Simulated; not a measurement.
# Response to strain in ZnS

The reference is ZnS in the wurtzite structure (space group P6_3mc, No. 186).

```
CELL_PARAMETERS angstrom
      3.84514     0.00000     0.00000
     -1.92257     3.32999     0.00000
      0.00000     0.00000     6.30573
ATOMIC_POSITIONS crystal
  Zn 0.66667 0.33333 0.99985
  Zn 0.33333 0.66667 0.49985
  S  0.66667 0.33333 0.62535
  S  0.33333 0.66667 0.12535
```

Cartesian axes are those of the cell as printed.

Strains are applied to the cell and any free atomic positions relax; under biaxial strain the out-of-plane vector relaxes too; under stress the whole cell relaxes.

Method: plane-wave PAW DFT at the PBE level (unnamed code 420 eV), scalar-relativistic without spin-orbit coupling, earlier PAW set.

Notes on the quantities. energy relative to the base: free energy F; pressure: mean of the normal stresses, compression positive.

```json
[
 {"change": "base", "energy relative to the base": "0 meV/atom", "volume per atom": "20.19 Å³", "band gap": "2.07 eV", "pressure": "0.00 GPa", "space group": "P6_3mc (No. 186)"},
 {"change": "biaxial strain −1.22 %, plane normal [001], relaxed out of plane", "energy relative to the base": "–", "volume per atom": "19.83 Å³", "band gap": "2.09 eV", "pressure": "1.22 GPa", "space group": "P6_3mc (No. 186)"},
 {"change": "biaxial strain +1.14 %, plane normal [001], relaxed out of plane", "energy relative to the base": "–", "volume per atom": "20.52 Å³", "band gap": "2.04 eV", "pressure": "-1.06 GPa", "space group": "P6_3mc (No. 186)"},
 {"change": "isotropic strain −1.36 %", "energy relative to the base": "+7.6 meV/atom", "volume per atom": "19.37 Å³", "band gap": "2.26 eV", "pressure": "3.11 GPa", "space group": "P6_3mc (No. 186)"},
 {"change": "uniaxial strain ε_yy = −4.07 %", "energy relative to the base": "___", "volume per atom": "19.36 Å³", "band gap": "2.09 eV", "pressure": "___", "space group": "Cmc2_1 (No. 36)"},
 {"change": "uniaxial strain ε_yy = −0.68 %", "energy relative to the base": "+0.3 meV/atom", "volume per atom": "20.05 Å³", "band gap": "2.08 eV", "pressure": "0.47 GPa", "space group": "Cmc2_1 (No. 36)"},
 {"change": "uniaxial strain ε_zz = +3.61 %", "energy relative to the base": "+11 meV/atom", "volume per atom": "20.91 Å³", "band gap": "1.81 eV", "pressure": "-2.29 GPa", "space group": "P6_3mc (No. 186)"},
 {"change": "tensor shear ε_yz = +3.54 %", "energy relative to the base": "+8.7 meV/atom", "volume per atom": "20.16 Å³", "band gap": "1.94 eV", "pressure": "0.00 GPa", "space group": "Cm (No. 8)"},
 {"change": "uniaxial stress, 2 GPa compression along x", "energy relative to the base": "+2.7 meV/atom", "volume per atom": "19.99 Å³", "band gap": "2.01 eV", "pressure": "–", "space group": "Cmc2_1 (No. 36)"},
 {"change": "tensor shear ε_yz = +3.50 %", "energy relative to the base": "+8.5 meV/atom", "volume per atom": "20.16 Å³", "band gap": "1.95 eV", "pressure": "0.00 GPa", "space group": "Cm (No. 8)"}
]
```

Q: Some entries are withheld; estimate them.

A: 
- uniaxial strain ε_yy = −4.07 %, energy relative to the base: +13 meV/atom
- uniaxial strain ε_yy = −4.07 %, pressure: 3.05 GPa

Beyond what the load breaks, stability against distortions was not tested.
